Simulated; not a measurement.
**Several settings converged on the (001) slab of Y (cut from a parent of space group no. 194; 4 atoms in the cell)**

```
Y
1.0
    3.63905     0.00000     0.00000
   -1.81953     3.15151     0.00000
    0.00000     0.00000    22.56921
Y
4
Direct
  0.66667   0.33333   0.43672
  0.33333   0.66667   0.31016
  0.66667   0.33333   0.68984
  0.33333   0.66667   0.56328
```

Base method: PBE (plane waves, PAW).

Base settings: basis.ecutwfc = 420 eV; kpoints.mp_grid.grid = 10 10 1; hamiltonian.xc = pbe; hamiltonian.pseudopotentials = {kind: paw} (the program's default PAW files); scf.occupations.method = gaussian; scf.occupations.width = 0.1 eV.

The count of work is k-points × plane waves × bands × iterations; it is no time. Core times come from one kind of shared machine, to one figure; runs under 30 s give none.

**The vacuum**

The mesh stays at the base's, so the ladder's end is converged at best in this setting alone.

Only quantities that move along the ladder and can be compared are tabulated.

| vacuum between outermost atoms (Å) | free energy less the last step's (meV/atom) | largest difference of a force vector from the last step's (eV/Å) | count of work / last |
|---|---|---|---|
| 3.0 | -337.59 | 0.348 | 0.20 |
| 4.0 | -224.26 | 0.577 | 0.29 |
| 5.0 | -98.03 | 0.402 | 0.31 |
| 6.0 | -27.77 | 0.192 | 0.38 |
| 7.0 | -2.67 | 0.059 | 0.45 |
| 8.0 | 1.33 | 0.009 | 0.43 |
| 10.0 | 0.46 | 0.002 | 0.48 |
| 12.0 | 0.08 | 0.000 | 0.47 |
| 14.0 | 0.01 | 0.000 | 0.59 |
| 17.0 | 0.00 | 0.000 | 0.59 |
| 20.0 | 0.00 | 0.000 | 0.74 |
| 25.0 | 0.00 | 0.000 | 0.87 |
| 30.0 | 0.00 | 0.000 | 1.0 |

Smallest vacuum between outermost atoms (Å) that holds the free energy within 5 meV/atom of the last step, with all finer ones: 7.0, at 0.45 of the last step's count of work; the step before is off by 28 meV/atom.

Smallest vacuum between outermost atoms (Å) that holds the forces within 0.01 eV/Å of the last step, with all finer ones: 8.0, at 0.43 of the last step's count of work; the step before is off by 0.059 eV/Å.

**The plane-wave cutoff**

The mesh stays at the base's, so the ladder's end is converged at best in this setting alone.

Only quantities that move along the ladder and can be compared are tabulated.

| basis.ecutwfc | free energy less the last step's (meV/atom) | largest difference of a force vector from the last step's (eV/Å) | count of work / last |
|---|---|---|---|
| 210 eV | 440.60 | 0.015 | 0.13 |
| 250 eV | 77.80 | 0.005 | 0.18 |
| 295 eV | 8.13 | 0.001 | 0.18 |
| 355 eV | 0.38 | 0.000 | 0.28 |
| 420 eV | 0.23 | 0.000 | 0.35 |
| 505 eV | 0.05 | 0.000 | 0.42 |
| 630 eV | 0.01 | 0.000 | 0.65 |
| 840 eV | 0.00 | 0.000 | 1.0 |

Coarsest basis.ecutwfc that holds the free energy within 5 meV/atom of the last step, with all finer ones: 355 eV, at 0.28 of the last step's count of work; the step before is off by 8.1 meV/atom.

Coarsest basis.ecutwfc that holds the forces within 0.005 eV/Å of the last step, with all finer ones: 250 eV, at 0.18 of the last step's count of work; the step before is off by 0.015 eV/Å.

**The depth of the relaxed slab**

On a (001) slab of Y (cut from a parent of space group no. 194; 2 atoms in the cell), and deeper slabs.

In this ladder: relax = atoms; relax.f_tol = 0.02 eV/Å.

Surface energy = (E_slab − N e_bulk)/2A, with e_bulk from the bulk crystal on its finest mesh (264 k-points); errors per atom of slab and bulk, whose meshes differ, grow with N.

The mesh stays at the base's, so the ladder's end is converged at best in this setting alone.

Only quantities that move along the ladder and can be compared are tabulated.

```tsv
atoms	surface energy (J/m²)	relaxation steps	core time / last (rough)
2	0.940	3	–
6	1.001	3	0.4
8	0.999	3	0.7
10	0.999	3	1
```

Smallest size that holds the surface energy within 0.05 J/m² of the last step, with all finer ones: 6, at about 0.4 of the last step's time; the step before is off by 0.059 J/m².

On the base run: the starting cell has typed, rounded lattice constants, without a prior relaxation at this level. The slab is cut from that crystal, and its faces are unrelaxed. Its lattice was rescaled by up to half a per cent.

Keys are those of the program.
